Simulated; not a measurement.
## Metal–S bond length (Å) in related cells

A. MgS (rock salt, Fm-3m)
B. ZnS (zinc blende, F-43m)

Plane-wave PAW calculations with the program, its PAW set soft_1. Each column's cells are at rest at that level. No structure search was made; lower ones may exist. Atoms count as bonded under 1.18 times the sum of their covalent radii (1.35 for H and a metal); two metal atoms count in their first shell alone, and not where both have two or more other neighbours. Mean, with the range where bonds differ.

```json
[
 {"cell": "A", "PBE": "2.615", "r2SCAN (own geometry)": "2.603"},
 {"cell": "B", "PBE": "2.357", "r2SCAN (own geometry)": "2.334"}
]
```

With PBE the value of A exceeds that of B by 0.258 Å. With r2SCAN (own geometry) the value of A exceeds that of B by 0.269 Å.
